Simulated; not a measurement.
Pressure series in ZnGeP2

Base system: ZnGeP2 in the chalcopyrite structure (space group I-42d, No. 122).

```yaml
crystal:
  lattice:
    - [-2.72337, 2.72337, 5.36508]
    - [2.72337, -2.72337, 5.36508]
    - [2.72337, 2.72337, -5.36508]
  atoms:
    - { symbol: Zn, position: [0.75000, 0.25000, 0.50000] }
    - { symbol: Zn, position: [0.00000, 0.00000, 0.00000] }
    - { symbol: Ge, position: [0.25000, 0.75000, 0.50000] }
    - { symbol: Ge, position: [0.50000, 0.50000, 0.00000] }
    - { symbol: P, position: [0.12920, 0.12500, 0.50420] }
    - { symbol: P, position: [0.62080, 0.62500, 0.49580] }
    - { symbol: P, position: [0.37500, 0.87080, 0.99580] }
    - { symbol: P, position: [0.87500, 0.37920, 0.00420] }
```

Cell and atoms are relaxed at each pressure.

Level of theory: r2SCAN/PAW, spin-orbit coupling left out.

Candidates:
(a) pressure 2.1 GPa
(b) pressure 9 GPa
(c) pressure 15 GPa
(d) pressure −1 GPa
(e) pressure 4.5 GPa

Base values:

| Item | Value |
|---|---|
| Band gap | 1.43 eV |

**Question.** Order them by band gap, highest first.

**Answer.** (d) pressure −1 GPa (1.44 eV), (a) pressure 2.1 GPa (1.40 eV), (e) pressure 4.5 GPa (1.36 eV), (b) pressure 9 GPa (1.29 eV), (c) pressure 15 GPa (1.20 eV)

Load acts through the strain it causes; cell and atoms are relaxed under it. Whether these cells are dynamically stable was not tested. Competing high-pressure phases were not computed.
